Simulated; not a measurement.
Starting structure for N on the 1x1 (10-10) surface of wurtzite AlN (cut with top plane Al + N), one in a 2x1 cell, started at the site 'hollow Al'.

```xyz
33
Lattice="6.2605 0.0000 0.0000 0.0000 5.0182 0.0000 0.0000 0.0000 28.5000" Properties=species:S:1:pos:R:3 pbc="T T T"
Al     1.5651     5.1306     9.9986
Al     4.6954     5.1306     9.9986
N      1.5651     1.8725     9.7801
N      4.6954     1.8725     9.7801
Al     0.0000     2.4583    10.5517
Al     3.1303     2.4583    10.5517
N      0.0000     4.3731    10.6282
N      3.1303     4.3731    10.6282
Al     0.0000     5.0106    12.4874
Al     3.1303     5.0106    12.4874
N      0.0000     1.8946    12.4474
N      3.1303     1.8946    12.4474
Al     1.5651     2.4809    13.3250
Al     4.6954     2.4809    13.3250
N      1.5651     4.3993    13.3470
N      4.6954     4.3993    13.3470
Al     1.5651     4.9900    15.1750
Al     4.6954     4.9900    15.1750
N      1.5651     1.8903    15.1530
N      4.6954     1.8903    15.1530
Al     0.0000     2.5016    16.0126
Al     3.1303     2.5016    16.0126
N      0.0000     4.4037    16.0526
N      3.1303     4.4037    16.0526
Al     0.0000     4.9673    17.9483
Al     3.1303     4.9673    17.9483
N      0.0000     1.8640    17.8718
N      3.1303     1.8640    17.8718
Al     1.5651     2.6215    18.5014
Al     4.6954     2.6215    18.5014
N      1.5651     4.3816    18.7199
N      4.6954     4.3816    18.7199
N      0.7826     0.6137    19.6199
```

These are PBE (plane waves to 420 eV, PAW) values and carry that method's errors.

Slab: 33 atoms, 8.9 Å thick at the start under the adsorbate (thin: gaps and levels are the slab's own); k 3x4x1, smearing 0.01 eV, dipole-corrected; 16 atoms held, the rest relaxed; no symmetry held; spin-polarised, no spin-orbit, no U, no dispersion correction. Held atoms (counted from 1): 1, 2, 3, 4, 5, 6, 7, 8, 9, 10, 11, 12, 13, 14, 15, 16.

Which atoms move most when this structure relaxes, how far, and what energy is gained?

the energy falls by 1.88 eV; the adsorbate paired with a surface N atom. At the end it is bonded to Al + N. In PBE it is, or lies within 0.03 eV of, the lowest of the starts that converged. Moves over a fifth of the largest (Å, atoms counted from 1):

| atom | Δx | Δy | Δz |
|---|---|---|---|
| N33 | 0.78 | -0.16 | 0.26 |
| Al29 | 0.00 | -0.37 | 0.38 |

Path of the relaxation:

```csv
step,E − E_final (eV)
1,1.882
2,0.892
4,0.088
5,0.070
6,0.044
7,0.024
9,0.001
10,0.000
```
